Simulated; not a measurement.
Given:

End structure of a slab of composition YC (8 atoms a cell, 7.6 Å from the lowest to the highest atom), a constructed model, named by its composition alone, at the in-plane lattice given:

```yaml
crystal:
  lattice:
    - [3.55810, 0.00000, 0.00000]
    - [-3.55810, 3.55810, 0.00000]
    - [0.00000, 0.00000, 26.50000]
  atoms:
    - { symbol: C, position: [0.00000, 0.00000, 0.39683] }
    - { symbol: C, position: [0.00000, 0.50000, 0.30189] }
    - { symbol: C, position: [0.99950, 0.99969, 0.58558] }
    - { symbol: C, position: [0.99980, 0.49986, 0.49329] }
    - { symbol: Y, position: [0.00000, 0.00000, 0.30189] }
    - { symbol: Y, position: [0.00000, 0.50000, 0.39683] }
    - { symbol: Y, position: [0.99987, 0.99992, 0.49299] }
    - { symbol: Y, position: [0.99968, 0.49979, 0.58926] }
```

Slab: 8 atoms; k 12x8x1, smearing 0.1 eV, dipole-corrected; 4 atoms held, the rest relaxed; started from hand-built positions of the bare slab, free atoms shaken by 0.03 Å; no spin, no spin-orbit, no U.

Problem. Estimate the work function of the top face that the program with PBE returns for this input.

Solution. 3.61 eV
